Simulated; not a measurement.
Start from AlNi in the CsCl type structure (space group Pm-3m, No. 221; a = 2.893 Å; not spin-polarised; relaxed with 0.1 eV smearing). Axes: x, y, z lie along the cube axes.

Computed with an electronic-structure code, PBE, PAW, cutoff 420 eV, without spin-orbit coupling, earlier PAW set.

For the base:

The pressure is 0.0 GPa. The shortest interatomic distance is 2.506 Å.

Now apply this change: the symmetric strain tensor [-0.0275 0.0046 -0.0023; 0.0046 0.0327 -0.0093; -0.0023 -0.0093 0.0037]; the atoms relax in the strained cell.

Task: How does this affect the energy relative to the base, pressure and shortest interatomic distance?

Result: The energy goes up by 6.9 meV/atom; the pressure (mean of the normal stresses, compression positive) goes from zero to -1.0 GPa; the shortest interatomic distance decreases by 0.012 Å to 2.494 Å.

Stability against distortions was not tested. Starting moments died away, wholly or in part, for the base; another magnetic solution may exist. The final runs are not spin-polarised.
